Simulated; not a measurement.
Input:

Host crystal: hexagonal WC, a metal or without a clear band gap (PBE).

End structure of the 1x1 (0001) surface of hexagonal WC (cut with top plane W):

```
CELL_PARAMETERS angstrom
      2.92206     0.00000     0.00000
     -1.46103     2.53057     0.00000
      0.00000     0.00000    28.00000
ATOMIC_POSITIONS crystal
  W  0.00000 0.00000 0.34912
  C  0.66667 0.33333 0.39763
  W  0.00000 0.00000 0.44911
  C  0.66667 0.33333 0.50000
  W  0.00000 0.00000 0.55089
  C  0.66667 0.33333 0.60237
  W  0.00000 0.00000 0.65088
```

Slab: 7 atoms, 8.4 Å thick at the start (thin: gaps and levels are the slab's own); k 12x12x1, smearing 0.1 eV, dipole-corrected; 3 atoms held, the rest relaxed; held to the start's symmetry, so lower structures may exist; no spin, no spin-orbit, no U.

Give the work function of the top face at the level the program with PBE.

4.90 eV
